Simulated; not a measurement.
Base system: Nb in the bcc (W type) structure (space group Im-3m, No. 229; relaxed with 0.1 eV smearing).

```yaml
crystal:
  lattice:
    - [-1.65223, 1.65223, 1.65223]
    - [1.65223, -1.65223, 1.65223]
    - [1.65223, 1.65223, -1.65223]
  atoms:
    - { symbol: Nb, position: [0.00000, 0.00000, 0.00000] }
```

Cartesian axes are those of the cell as printed.

All numbers come from DFT with r2SCAN, PAW potentials and a 500 eV plane-wave cutoff, no spin-orbit coupling.

Base values:

| Property | Result |
|---|---|
| Shortest interatomic distance | 286.2 pm |

One thing is altered: a pure shear with ε_yz = ε_zy = -0.0214, atoms relaxed at fixed cell.

What happens to the stress, shortest interatomic distance and energy relative to the base?

The stress (xx, yy, zz, yz, xz, xy; compression positive) is (0.3, 0.0, 0.0, 0.4, 0.0, 0.0) GPa; the shortest interatomic distance shrinks by 4.1 pm (286.2 pm → 282.1 pm); the energy grows by 1.1 meV/atom.

The cells carry an imposed strain or load. Whether these cells are dynamically stable was not tested. The final runs are not spin-polarised.
